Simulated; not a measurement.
## Point defect H interstitial started at a bond centre in 6H silicon carbide

The numbers are results of PBE, PAW (plane waves to 420 eV), not measurements. Cell: 144 sites, 3×2×1 repeats of a cell of 24 atoms; final energies on a 2×2×1 shifted mesh. Site at the start: bond centre of Si(h) and C(h), 1.90 Å. Energies of charged states are corrected for periodic images (point charge plus alignment at distant sites). Dielectric constants: PBE linear response of the host. Host gap at this level: 2.01 eV. A cell of this size leaves errors of a few tenths of an eV. PBE underestimates the host's gap, which shifts levels and can delocalise carriers. Spin–orbit coupling is left out. Each state is the lowest found from its start.

Formation energies E_f are given with the Fermi level at the valence-band maximum. Chemical conditions: C-rich (Δμ(H) = -0.32 eV, bounded by CH4 molecule; only phases computed here count, gases as isolated molecules at 0 K); Si-rich (Δμ(H) = -0.22 eV, bounded by CH4 molecule; only phases computed here count, gases as isolated molecules at 0 K). Reference phases: H: H2 molecule in a box.

The name describes the start; the neighbours show where the atoms ended.

Charges with a result: +1, 0, −1. Others weren't obtained, and one of them could lie lower, also by skipping a charge.

| charge | moment (μB) | largest move off a lattice site (Å) | neighbours of the last H atom of the defect at the end (Å) | image correction with alignment (eV) | E_f, C-rich (eV) | E_f, Si-rich (eV) |
|---|---|---|---|---|---|---|
| +1 | not spin-polarised | 0.17 | C 1.12, Si 1.83, Si 2.00, C 2.10, Si 2.13, C 2.28 | 0.17 | 1.40 | 1.30 |
| 0* | quenched | 0.13 | C 1.15, Si 1.85, Si 2.06, Si 2.07, C 2.29, C 2.31 | – | – | – |
| −1 | not spin-polarised | 0.11 | Si 1.78, Si 1.78, Si 1.79 | 0.13 | 3.79 | 3.69 |

* At this level the carrier isn't localised at the defect: at charge 0 electrons occupy the conduction band. Such a state is shallow or no state of the defect, and this cell gives it no level.

Starting moments that weren't kept: charge 0 began with 1 μB and ended with 0.0.

No other site or start that was run ended lower by more than 0.1 eV.

Flagged in the runs: a host whose relaxation on this sampling wasn't shown to rest.
